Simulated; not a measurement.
Subject: the energy of the reaction as written. Reaction: 10 Ru (hcp) → cell A. The sign is products less reactants.

Cell A: a slab of Ru (I4/mmm) cut along (001), 10 atoms, square cell of 3.24 Å (10.5 Å²), symmetry P4/nmm, 12.0 Å thick under 16 Å of vacuum, in-plane vectors held at the crystal's; planes from bottom to top: Ru × 10; all atoms within 0.5 Å of the crystal's sites, so no reconstruction; the host is a structure built by hand that this text hasn't matched to a measured one; spin state with PBE: parallel moments, net moment 3.9 μB a cell, k-point mesh 14×14×1.
```xyz
10
Lattice="3.2382 0.0000 0.0000 0.0000 3.2382 0.0000 0.0000 0.0000 28.3134" Properties=species:S:1:pos:R:3 pbc="T T T"
Ru     0.0000     0.0000     8.1609
Ru     1.6191     1.6191     9.3193
Ru     0.0000     0.0000    10.7186
Ru     1.6191     1.6191    12.1268
Ru     0.0000     0.0000    13.4683
Ru     1.6191     1.6191    14.8450
Ru     0.0000     0.0000    16.1866
Ru     1.6191     1.6191    17.5948
Ru     0.0000     0.0000    18.9941
Ru     1.6191     1.6191    20.1525
```

Reference: Ru (hcp, P6₃/mmc), 2 atoms in the cell; spin state with PBE: run without spin, k-point mesh 30×30×14 on the run's own vectors. Conventional cell: a = b = 2.7219 Å, c = 4.2939 Å, α = β = 90.00°, γ = 120.00°.

Computed with an electronic-structure code (plane waves, PAW), the program's default PAW set, cutoff 420 eV. The structures are at rest with PBE, within the held lattices. Neutral cells; Fermi-Dirac smearing of at most 0.10 eV in the solids, energies taken to zero width. A dispersion term (D3(BJ), or D4 for r2SCAN) was computed beside these levels and is taken off wherever the name lacks it. Nuclei at rest; no vibrational terms. The structures are the rest points that the relaxations reached, not proven lowest. Spin states are those reached from the starting moments, not proven ground states. Values are for these cell sizes.

Problem. What value does PBE give?

Solution. 8.39 eV, for 10 Ru (hcp) → cell A.

The program is an electronic-structure code.
